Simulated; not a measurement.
**AlN (model structure, started from the HgO type, Fm-3m, No. 225, 6 atoms in the cell): lattice parameter a by level of theory**

No measured value is used here.

```json
[
 {"level (code)": "LDA", "value (Å)": "4.011"},
 {"level (code)": "PBE", "value (Å)": "4.071"},
 {"level (code)": "PBEsol", "value (Å)": "4.045"},
 {"level (code)": "PBE-D3(BJ)", "value (Å)": "4.035"},
 {"level (code)": "r²SCAN", "value (Å)": "4.038"},
 {"level (code)": "r²SCAN+rVV10", "value (Å)": "4.033"}
]
```

Cutoffs differ between the levels. The program's density-functional and Hartree–Fock values are scalar-relativistic unless marked +SOC, with PAW data made under PBE.

A model structure was made by putting elements into a prototype or built by hand; it is no filed structure, need not be a known phase, and can be a saddle point held by its symmetry.

The program is a first-principles code.
